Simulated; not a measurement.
Start of a relaxation of TaSe2 monolayer (TaSe2 trigonal-prismatic (1H)):

```
CELL_PARAMETERS angstrom
      3.46000     0.00000     0.00000
     -1.73000     2.99645     0.00000
      0.00000     0.00000    21.36000
ATOMIC_POSITIONS crystal
  Se 0.66667 0.33333 0.42135
  Ta 0.33333 0.66667 0.50000
  Se 0.66667 0.33333 0.57865
```

These are PBE+D3(BJ) (plane waves to 420 eV, PAW) values and carry that method's errors. No spin–orbit coupling; the runs are not spin-polarised. Its k-point mesh 15×15×1, Fermi–Dirac width 0.05 eV.

Held fixed: cell quantities c, alpha, beta; free forces relaxed under 0.01 eV/Å.

Question: What does it relax into, and how much energy is released?

Answer: The energy falls by 0.005 eV, and the end has space group P-6m2, which the start had and the run cannot lower.

```
CELL_PARAMETERS angstrom
      3.43743     0.00000     0.00000
     -1.71871     2.97690     0.00000
      0.00000     0.00000    21.36000
ATOMIC_POSITIONS crystal
  Se 0.66667 0.33333 0.42136
  Ta 0.33333 0.66667 0.50000
  Se 0.66667 0.33333 0.57864
```
